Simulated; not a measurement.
**Li: response to strain**

Consider Li in the bcc (W type) structure (space group Im-3m, No. 229; a = 3.435 Å; relaxed with 0.1 eV smearing). Axes: x, y, z lie along the cube axes.

Strains are applied to the cell and any free atomic positions relax; under biaxial strain the out-of-plane vector relaxes too.

The values are results of PBE, no spin-orbit coupling, not measurements.

Notes on the quantities. energy relative to the base: free energy F; pressure: mean of the normal stresses, compression positive.

```csv
variant,volume per atom,space group,energy relative to the base,pressure
base,20.27 Å³,Im-3m (No. 229),0 meV/atom,0.0 GPa
"biaxial strain −1.28 %, plane normal [001], relaxed out of plane",[?],I4/mmm (No. 139),+0.1 meV/atom,0.0 GPa
isotropic strain −0.91 %,19.72 Å³,Im-3m (No. 229),+0.7 meV/atom,0.4 GPa
uniaxial strain ε_xx = +1.25 %,20.52 Å³,I4/mmm (No. 139),+0.1 meV/atom,-0.2 GPa
uniaxial strain ε_yy = +0.69 %,20.41 Å³,I4/mmm (No. 139),0.0 meV/atom,-0.1 GPa
tensor shear ε_xy = +0.42 %,20.27 Å³,Fmmm (No. 69),0.0 meV/atom,0.0 GPa
```

Some entries are withheld; estimate them.


- biaxial strain −1.28 %, plane normal [001], relaxed out of plane, volume per atom: 20.24 Å³

No phonon test of stability was made.
